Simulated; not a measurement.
# How the band gap of cubic perovskite RbCaF3 (cubic form, which distorts at low temperature) moves with the method

No measured value is used here.

```json
[
 {"level (code)": "LDA", "value (eV)": "___", "cell (Å³/atom)": "16.45"},
 {"level (code)": "PBE", "value (eV)": "6.41", "cell (Å³/atom)": "18.40"},
 {"level (code)": "r²SCAN+SOC", "value (eV)": "7.42 (indirect)", "cell (Å³/atom)": "17.65"},
 {"level (code)": "B3LYP (VWN-RPA form)", "value (eV)": "8.92", "cell (Å³/atom)": "17.65"},
 {"level (code)": "Hartree–Fock", "value (eV)": "18.24", "cell (Å³/atom)": "17.65"}
]
```

**Question.** What belongs in the gaps?

**Answer.** 
- LDA, value (eV): 6.64

Computed values are for a static lattice. Levels without +SOC have no spin–orbit coupling; where heavier elements are present it shifts gaps, mostly down, and can invert bands.  LDA, PBE: the relaxation could not lower the start's symmetry, so the cell can be a saddle point above a distorted one. Values are at a fixed cell, not relaxed at this level and not confirmed as the measured one; LDA at the level's own equilibrium cell; PBE at the level's own equilibrium cell. Cutoffs and k meshes differ between the levels. The program's density-functional and Hartree–Fock values are scalar-relativistic unless marked +SOC, with PAW data made under PBE.
